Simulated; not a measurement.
# Surface energy of the MgB2(0001) slab, the mean of its two faces: levels of theory

This concerns the surface energy of the MgB2(0001) slab, the mean of its two faces. Reaction: 4 MgB2 (P6/mmm) → cell A.

A: a slab of MgB2 (P6/mmm) cut along (0001), 12 atoms, hexagonal cell of 3.08 Å (8.2 Å²), symmetry P6mm, 12.2 Å thick under 16 Å of vacuum, in-plane vectors held at the crystal's; planes from bottom to top: (B2 | Mg) × 4, its two faces unlike (dipole correction applied); all atoms within 0.5 Å of the crystal's sites, so no reconstruction; spin state with PBE: run without spin.

Method: PAW, neutral cells at 0 K with nuclei at rest, on structures from PBE. The program runs with its default PAW set. Other levels take these structures. The lattices are those relaxed with PBE, so at other levels the solids can be strained, which adds to the spread. A dispersion term (D3(BJ), or D4 for r2SCAN) was computed beside these levels and is taken off wherever the name lacks it.

| Method | value (J/m²) |
|---|---|
| PBE | 2.00 |
| PBE+D3(BJ) | 2.50 |
| LDA | 2.28 |
| PBEsol | ___ |
| RPBE | ___ |
| r2SCAN+D4 | 2.38 |

**Question.** What belongs in the gaps?

**Answer.** 
- PBEsol, value (J/m²): 2.17
- RPBE, value (J/m²): 1.86

The levels span 0.64 J/m², from RPBE (1.86) to PBE+D3(BJ) (2.50).

Rough cost of one single point on cell A, against PBEsol's on the same shared machine and with each level's own mesh and cutoff: r2SCAN about 3 times.
